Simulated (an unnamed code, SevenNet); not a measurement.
For trigonal (anti-CdI2-type, P-3m1) Ta2C, the machine-learned potential SevenNet-l3i5 (trained on PBE and PBE+U data) gives:

```
Quantity               Value
-------------------  -------
lattice parameter a  3.129 Å
lattice parameter c  4.965 Å
```

### Question
What does r²SCAN (unnamed code, plane waves, PAW) give for the same quantities?

### Answer

- lattice constant a: 3.110 Å (decreases by 0.6 %)
- lattice parameter c: 4.942 Å (falls by 0.5 %)

Changes are worked out from the printed values.

Unless a cell is named, each level is at its own relaxed cell (SevenNet-l3i5 14.03, r²SCAN 13.80 Å³/atom).

Levels without +SOC leave out spin–orbit coupling, which shifts energies and cells of such heavy elements.

Caveat: the unnamed code's density-functional and Hartree–Fock values are scalar-relativistic unless marked +SOC, with PAW data made under PBE.
